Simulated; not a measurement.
## Unnamed-code run on InSe (P-6m2, 8 atoms in the cell): self-consistent single point

Method of the run: PBE0, default PAW files made with PBE (plane waves; the unnamed code).

The input file:

Unnamed-code input:
```yaml
# InSe
crystal:
  lattice:
    - [4.035593, 0.000000, 0.000000]
    - [-2.017796, 3.494926, 0.000000]
    - [0.000000, 0.000000, 17.999709]
  atoms:
    - { symbol: In, position: [0.000000, 0.000000, 0.577390] }
    - { symbol: In, position: [0.000000, 0.000000, 0.422610] }
    - { symbol: In, position: [0.333333, 0.666667, 0.922610] }
    - { symbol: In, position: [0.333333, 0.666667, 0.077390] }
    - { symbol: Se, position: [0.666667, 0.333333, 0.853000] }
    - { symbol: Se, position: [0.666667, 0.333333, 0.147000] }
    - { symbol: Se, position: [0.333333, 0.666667, 0.647020] }
    - { symbol: Se, position: [0.333333, 0.666667, 0.352980] }
basis:
  ecutwfc: 420.0 eV
kpoints:
  mp_grid:
    grid: [4, 4, 1]
hamiltonian:
  xc: pbe0
  pseudopotentials:
    kind: paw
scf:
  occupations:
    method: fixed
output:
  forces: true
  eigenvalues: true
  stress: true
```

Output (repeated stretches shortened):

```
WARN the atoms were moved onto the symmetric positions of the space group found under crystal.symmetry.tolerance 1.0e-5 (fractional …
WARN output.stress: scf.convergence.dr2_threshold = 1e-7 eV (the SCF's general default) is looser than the 8e-10 eV advised for a printed stress (1e-10 eV for …
WARN output.stress: scf.exx.energy_threshold = 1e-6 eV is looser than the 8e-8 eV advised for a stress under a hybrid functional (1e-8 eV for each atom of the …
WARN dft: RAYON_NUM_THREADS=1 ignored (pool sized by the plan → 1); use --threads N
Pseudopotentials: kind: paw
Pseudopotential: In, paw, valence charge 13
Pseudopotential: Se, paw, valence charge 16
davidson cushion auto → on  (no smearing: the cushion is to keep the highest requested band from converging to the state above it …
Crystal: 8 atoms, lattice volume = 253.870 Å³
Basis set: ecut = 420 eV, 4969 PW (Γ), exchange–correlation on 54×54×250 points (8 copies of the dense FFT grid, shifted against one another)
Bands: 70, of which v1, the nominal top of the filled ones, is band 58 counted from 1 (57 counted from 0)
Symmetry: 12 space group operations
Space group: P-6m2 (ITA 187), of the structure as read, at distance tolerance 6.3e-5 Å
k-points: 4 of 16 (time reversal used)
PAW frozen core: In, regenerated for the run's functional, and the local potential with it
PAW frozen core: Se, regenerated for the run's functional, and the local potential with it
Initial density: superposition of atomic densities (neutral atoms: chi_scale 0, normalization atom), corrected by the library's trained network
Initial wavefunctions: pseudopotential atomic-orbital guess
Eigensolver: davidson
Functional: x = pbe(κ = 0.804, μ = 0.2195149727645171), c = pbe(β = 0.06672455060314922), warm-up for x = 0.75 pbe(κ = 0.804, μ = 0.2195149727645171) + 0.25 exact, c = pbe(β = 0.06672455060314922)
   [... inner SCF lines left out ...]
SCF 1 stopped early in 5 iterations: F = -44271.686737 eV  dr2 = 9.07e-6
Functional: x = 0.75 pbe(κ = 0.804, μ = 0.2195149727645171) + 0.25 exact, c = pbe(β = 0.06672455060314922)
Exchange kernel: α = 0.2500, full range, Wigner–Seitz truncation, v(0) = 8737.2588 eV·Å³, q-mesh 4×4×1, nearest image of the exchange supercell L = 16.14 Å, …
SCF 2 stopped early in 8 iterations: F = -44290.724338 eV  dr2 = 1.03e-5
hybrid outer 1: dexx = +4.848e-2 eV, tail = 2.44e-4 eV
Exchange kernel: α = 0.2500, full range, Wigner–Seitz truncation, v(0) = 8737.2588 eV·Å³, q-mesh 4×4×1, nearest image of the exchange supercell L = 16.14 Å, …
SCF 3 converged in 7 iterations: F = -44290.724764 eV  dr2 = 1.30e-9
hybrid outer 2: dexx = +4.362e-6 eV, tail = 1.41e-7 eV, Δε = 1.78e-3 eV (about 7.71e-5 eV left of the loop's levels), ΔF = 4.43e-3 eV/Å (tail 1.08e-3)
Exchange kernel: α = 0.2500, full range, Wigner–Seitz truncation, v(0) = 8737.2588 eV·Å³, q-mesh 4×4×1, nearest image of the exchange supercell L = 16.14 Å, …
SCF 4 converged in 2 iterations: F = -44290.724764 eV  dr2 = 5.46e-10
hybrid outer 3: dexx = +1.736e-9 eV, tail = 1.67e-9 eV, Δε = 5.70e-5 eV (about 1.35e-5 eV left of the loop's levels), ΔF = 2.53e-4 eV/Å (tail 2.26e-4)
the search or the solves at the SCF's close seem to have found levels that the self-consistency loop had missed (the run counts 2) …
hybrid SCF converged: 3 outer / 17 inner (+5 warm-up), last move |dexx| = 1.74e-9 eV, tail = 1.67e-9 eV
Stability not checked (fock_operator)
Free energy (F): -44290.724764 eV
Frozen-core exchange: fock
Harris-Foulkes:  -44290.724764 eV  (|F-HF|=1.89e-10)
Internal energy: -44290.724764 eV  (E = F + TS)
E sigma→0 (E₀):  -44290.724764 eV
Fermi energy:    5.252086 eV
--- Per-component energies (eV) ---
  E_band       = -2272.158742
  E_kinetic    = 1443.507802
  E_local      = -16922.304389  (includes V_loc(G=0)·N_el)
  E_nonlocal   = -915.246587
  E_hartree    = 7796.463155
  E_xc         = -980.226755
  E_vxc        = -607.296336  (∫ρ·V_xc dr)
  E_exx        = -450.396698  (= α·E_x^exact, valence–valence)
  E_paw        = -24129.085802  (= ΣΔE_a)
  E_vpaw       = 37.050287  (= ΣTr[D̂ρ^β])
  E_aug_tail   = -0.002294  (compensation charges beyond the density's cutoff)
  E_ewald      = -10131.144124
  E_core_change = -2.289072  (= ΣΔE_core)
  E_smearing   = -0.000000  (= −TS)
  E_closure    = 0.000000  (closes the sum)
  Σ components = -44290.724764   (vs F -44290.724764, Δ=1.46e-11)
--- Forces (eV/Å), atoms counted from 1 ---
  atom   1  In     0.00000000    -0.00000000     0.06045551
  atom   2  In     0.00000000    -0.00000000    -0.06045551
  atom   3  In     0.00000000    -0.00000000    -0.05837833
  atom   4  In     0.00000000    -0.00000000     0.05837833
  atom   5  Se    -0.00000000     0.00000000     0.00506628
  atom   6  Se    -0.00000000     0.00000000    -0.00506628
  atom   7  Se    -0.00000000     0.00000000    -0.00611650
  atom   8  Se    -0.00000000     0.00000000     0.00611650
  max |Σ_I F_I| component: 5.55e-17 eV/Å
--- Stress (GPa, compression-positive) ---
        0.293780       0.000000      -0.000000
        0.000000       0.293780      -0.000000
       -0.000000      -0.000000       0.244295
  P = ⅓ Tr σ = 0.2773 GPa (2.773 kbar)
  The stress holds the Pulay correction. Without it, at fixed plane waves, as pw.x and ABINIT print it: P = 0.2490 GPa
--- Band table (eV) ---
  k-point 0: bands = ["-45.7193", "-45.7193", "-45.7193", "-45.7193", "-45.7144", "-45.7144", "-45.7144", "-45.7144", "-45.6892", "-45.6892", "-45.6892", "-45.6892", "-45.6843", "-45.6843", "-45.6843", "-45.6843", "-45.6770", "-45.6770", "-45.6720", [...]
  k-point 1: bands = ["-45.7193", "-45.7193", "-45.7193", "-45.7192", "-45.7144", "-45.7144", "-45.7144", "-45.7144", "-45.6892", "-45.6892", "-45.6891", "-45.6891", "-45.6842", "-45.6842", "-45.6842", "-45.6842", "-45.6770", "-45.6770", "-45.6720", [...]
  k-point 2: bands = ["-45.7192", "-45.7192", "-45.7192", "-45.7192", "-45.7144", "-45.7143", "-45.7143", "-45.7143", "-45.6892", "-45.6891", "-45.6891", "-45.6891", "-45.6842", "-45.6842", "-45.6842", "-45.6842", "-45.6769", "-45.6769", "-45.6720", [...]
  k-point 3: bands = ["-45.7192", "-45.7192", "-45.7192", "-45.7192", "-45.7144", "-45.7144", "-45.7143", "-45.7143", "-45.6891", "-45.6891", "-45.6891", "-45.6891", "-45.6842", "-45.6842", "-45.6842", "-45.6842", "-45.6770", "-45.6769", "-45.6720", [...]
```

The run converged, with 22 iterations in all over 4 SCF loops.

The starting cell comes from a database of computed structures (which also holds hypothetical and non-ambient phases and stackings), without a prior relaxation at this level. Its lattice was rescaled by a random factor within 2.5 % of one. The unnamed code's pressure includes its estimate of the finite-basis (Pulay) stress.

Cost on one core of a shared machine: roughly 2 min.
